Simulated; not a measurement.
Take Ag in the fcc (Cu type) structure (space group Fm-3m, No. 225; a = 4.0538 Å; relaxed with 0.1 eV smearing) as the base. Axes: x, y, z lie along the cube axes.

Method: PBEsol, no SOC.

Strains are applied to the cell and any free atomic positions relax.

One change was made to it. Results:

| quantity | base | after |
|---|---|---|
| energy relative to the base (free energy F) | 0 meV/atom | +0.2 meV/atom |
| shortest interatomic distance | 2.866 Å | 2.859 Å |

**Question.** Which change produced these results?
(A) uniaxial strain ε_zz = −1.50 %
(B) uniaxial strain ε_zz = −2.00 %
(C) uniaxial strain ε_zz = −0.50 %

**Answer.** C, uniaxial strain ε_zz = −0.50 %. For comparison, the energy relative to the base in the other runs: uniaxial strain ε_zz = −2.00 % gives +3.2 meV/atom; uniaxial strain ε_zz = −1.50 % gives +1.8 meV/atom.

No phonon test of stability was made.
